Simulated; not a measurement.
PbS (C2, No. 5, 4 atoms in the cell; start mp-561320; a measured phase of this formula has another space group)

Level of theory: PBE0 (plane waves, PAW).

Numerical settings: plane-wave cutoff 500 eV, 6×6×1 k mesh (along the axes of the cell as run), gaussian smearing 0.02 eV, scalar-relativistic PAW data made under PBE.

Cell (relaxed with r²SCAN):

```cif
data_Pb4S4
_chemical_formula_sum 'Pb4 S4'
_space_group_name_H-M_alt 'C2'
_space_group_IT_number 5
_space_group_name_Hall 'C 2y'
_cell_length_a 5.96327
_cell_length_b 5.96878
_cell_length_c 22.30455
_cell_angle_alpha 90.000
_cell_angle_beta 95.377
_cell_angle_gamma 90.000
loop_
_atom_site_label
_atom_site_type_symbol
_atom_site_symmetry_multiplicity
_atom_site_Wyckoff_symbol
_atom_site_fract_x
_atom_site_fract_y
_atom_site_fract_z
_atom_site_occupancy
Pb1 Pb 4 c 0.27327 0.99470 0.06463 1
S1 S 4 c 0.26968 0.48500 0.05501 1
```
(The calculation used a cell of 4 atoms; values per cell refer to that cell.)

| Item | Result |
|---|---|
| band gap | 3.36 eV (on the SCF k mesh) |

Note: cell and atoms aren't relaxed at this level; the cell holds one thin PbS sheet, two atomic layers thick, with a wide empty gap to its next image. The band gap is therefore that of a nearly isolated sheet, not of bulk PbS.

Spin–orbit coupling is not included; with these elements it can move the gap by several tenths of an eV or more.

It cost around 15 core-minutes (rough) of CPU time.

A start named mp-… is a Materials Project structure, which need not be a measured phase.
